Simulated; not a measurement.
AlP under load (space group I-4m2), r2SCAN with spin-orbit coupling, rigid bands run with an electronic-structure code. Condition of this run: uniaxial stress zz = 2 GPa (compression positive) (the target of the relaxation). Band gap 1.70 eV, N_c = 6.14e18 cm⁻³ and N_v = 1.31e19 cm⁻³ at 300 K, conductivity masses along y (a = (0.00, 2.76, 2.68) Å; b = (2.76, 0.00, 2.68) Å; c = (2.76, 2.76, 0.00) Å) of 0.275 mₑ (electrons) and 0.650 mₑ (holes). Take k_BT = 0.02585 eV.

### Question
Find the intrinsic carrier density and the intrinsic Fermi level.

### Answer
n_i = √(N_c N_v) exp(−E_g/2k_BT) = 8.97e18 × exp(−32.88) = 4.7e4 cm⁻³. The level lies (k_BT/2) ln(N_v/N_c) = 10 meV from mid-gap (positive towards the conduction band). Each 0.1 eV added to the gap lowers n_i by a factor of 6.9.

### Question
What thermal injection velocity √(2k_BT/πm) limits a ballistic channel along the direction named?

### Answer
1.03e7 cm/s for electrons and 6.67e6 cm/s for holes, a ratio of √(m_h/m_e) = 1.54, for dilute carriers.

### Question
A film of it is 3 nm thick, with its normal along the direction named. Estimate the confinement energies in an infinite well.

### Answer
ħ²π²/(2m t²) = 0.376 eV·nm²/(m/mₑ × t²) gives 152 meV for electrons and 64.3 meV for holes, so the gap would widen to about 1.92 eV. Finite barriers and nonparabolic bands lower this, and with several valleys or bands the heaviest mass along the normal sets the lowest level, not this average.

Rigid bands with the computed gap; masses take one relaxation time for all states.
